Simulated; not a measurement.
The parent structure is a 24-atom supercell of CdS in the wurtzite structure (space group P6_3mc, No. 186) at its relaxed geometry.

```
CdS
1.0
    6.18521    -3.57103    -6.71109
    4.12347     7.14207     0.00000
    2.06174    -3.57103     6.71109
Cd S
12 12
Direct
  0.11085   0.27791   0.11164
  0.77751   0.44458   0.77831
  0.44418   0.61124   0.44498
  0.11085   0.77791   0.11164
  0.77751   0.94458   0.77831
  0.44418   0.11124   0.44498
  0.72196   0.30569   0.22275
  0.38862   0.47236   0.88942
  0.05529   0.63902   0.55609
  0.72196   0.80569   0.22275
  0.38862   0.97236   0.88942
  0.05529   0.13902   0.55609
  0.90298   0.38184   0.52738
  0.56964   0.54851   0.19405
  0.23631   0.71518   0.86071
  0.90298   0.88184   0.52738
  0.56964   0.04851   0.19405
  0.23631   0.21518   0.86071
  0.84742   0.24296   0.97182
  0.51409   0.40962   0.63849
  0.18075   0.57629   0.30516
  0.84742   0.74296   0.97182
  0.51409   0.90962   0.63849
  0.18075   0.07629   0.30516
```

Level of theory: PBEsol, PAW, cutoff 420 eV, without spin-orbit coupling.

One neutral defect a cell, atoms relaxed at fixed cell.

One change was made to it. Results:

The gap of the supercell decreases by 0.44 eV (1.09 eV → 0.65 eV); the largest displacement of a host atom from its site in the perfect cell amounts to 1.12 Å; the pressure goes from zero to 2.4 GPa; the total moment of the cell comes out as 0.0 μB.

Problem. Which of these changes matches the shifts?
A. S interstitial (started 2.29 Å from the nearest host atom)
B. S on a Cd site (antisite), symmetric start
C. H interstitial (started 2.29 Å from the nearest host atom)

Solution. A, S interstitial (started 2.29 Å from the nearest host atom). For comparison, the gap of the supercell in the other runs: S on a Cd site (antisite), symmetric start gives 0.97 eV; H interstitial (started 2.29 Å from the nearest host atom) gives 0.24 eV.

Pristine CdS is a non-magnetic semiconductor. In so small a cell the defect repeats every 8 to 10 Å: this is an ordered compound, not a dilute defect. The antisite started unshaken, yet its S atom moved off the Cd site and bonded to two S atoms at 2.11 Å; the interstitials started slightly shaken. Starting moments died away, wholly or in part, for S interstitial (started 2.29 Å from the nearest host atom) and S on a Cd site (antisite); another magnetic solution may exist. Where the two band edges lie in opposite spin channels, the gap is a spin-flip gap.
